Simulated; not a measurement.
Base system: TlBr in the CsCl type structure (space group Pm-3m, No. 221; a = 4.053 Å). Axes: x, y, z lie along the cube axes.

All numbers come from PBE (plane waves to 420 eV, PAW, no spin-orbit coupling).

Base values:

```
Quantity           Result
---------------  --------
Volume per atom  33.29 Å³
Band gap          1.99 eV
```

Modification: compressive biaxial strain of 2.50 % in the plane normal to [001], as in epitaxy on a mismatched substrate; the out-of-plane cell vector and the atoms relax.

**Question.** What happens to the volume per atom?

**Answer.** The volume per atom shrinks by 1.08 Å³, from 33.29 Å³ to 32.21 Å³.

**Question.** How does this affect the band gap?

**Answer.** The band gap drops by 0.25 eV to 1.74 eV.

Spin-orbit coupling, missing from the scalar runs, can matter with Tl. Stability against distortions was not tested.

The program is a first-principles code.
